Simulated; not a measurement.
Cl_Ag in fcc Ag (start: the Ag site; 32-site cell, 6×6×6 shifted sampling), impurity bounded by its compound with the host (Δμ(Ag) = 0.00 eV, Δμ(Cl) = -0.90 eV, bounded by rock-salt AgCl; only phases computed here count, gases as isolated molecules at 0 K). These are PBE, PAW (plane waves to 420 eV) values and carry that method's errors. In charge state 0 (not spin-polarised) the formation energy is 1.16 eV. The crystal has 5.60 × 10^22 Ag sites per cm³. Reference phases: fcc Ag, Cl2 molecule in a box. The relaxation kept the symmetry of the site.

Task: Estimate the equilibrium concentration at 1300 K (above silver's melting point, so a formal extrapolation for the solid) in the dilute limit, leaving out vibrational entropy and degeneracy.

Result: kT = 0.1120 eV; c = N exp(−E_f / kT) = 5.60 × 10^22 × exp(−10.4) ≈ 2 × 10^18 cm^-3. An error of 0.2 eV in E_f moves this by a factor of 6.
